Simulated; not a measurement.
# Worked sum: energy of the reaction between neutral defects in AlN (wurtzite, P6₃mc)

This concerns the energy of the reaction between neutral defects in AlN (wurtzite, P6₃mc). Reaction: cell B + 1/2 N2 (gas) → cell A. The sign is products less reactants.

A: a supercell of 72 sites of AlN (wurtzite, P6₃mc) with V off the lattice sites (6 N at 2.14–2.34 Å and 6 Al at 2.24–2.44 Å); an odd number of electrons; spin state with PBE: net moment 1.0 μB a cell.

B: a supercell of 72 sites of AlN (wurtzite, P6₃mc) with one empty N site amid 4 Al; V off the lattice sites (4 N at 2.24–2.42 Å and 5 Al at 2.27–2.56 Å); the closest two of these centres are 1.4 Å apart; spin state with PBE: net moment 2.0 μB a cell.

Setting: static, neutral cells (PAW) whose structures rest at the PBE level. The program runs with its default PAW set. Other levels take these structures. The lattices are those relaxed with PBE, so at other levels the solids can be strained. Larger cells are relaxed from a start prepared with the learned potential CHGNet, on a coarser mesh till forces fall under 0.03 eV/Å, which some starts already meet. A dispersion term (D3(BJ), or D4 for r2SCAN) was computed beside these levels and is taken off wherever the name lacks it. The PAW files were made for PBE and serve at the other functionals too. Space groups of crystals are read within 0.01 Å. No Hubbard U is applied. Spin states are those reached from the starting moments, not proven ground states. Cell A has symmetry P3m1 within 0.02 Å and got no random move, so less symmetric positions, which may lie lower, weren't tried.

Total energies of the cells in eV, at zero smearing width. They compare only within one column; the weights balance every element.

```
cell              atoms  weight        r2SCAN
----------------  -----  ------  ------------
A: AlN:V_i           73      +1  -36334.12664
B: AlN:V_N + V_i     72      −1  -35946.48954
N2 (gas)              2    −1/2    -769.61785
```

r2SCAN: (-36334.12664) − (-35946.48954) − 1/2 × (-769.61785) = -2.828 eV.

What follows from the r2SCAN value: Per mole of the reaction as written, -2.828 eV × 96.485 = -272.9 kJ.
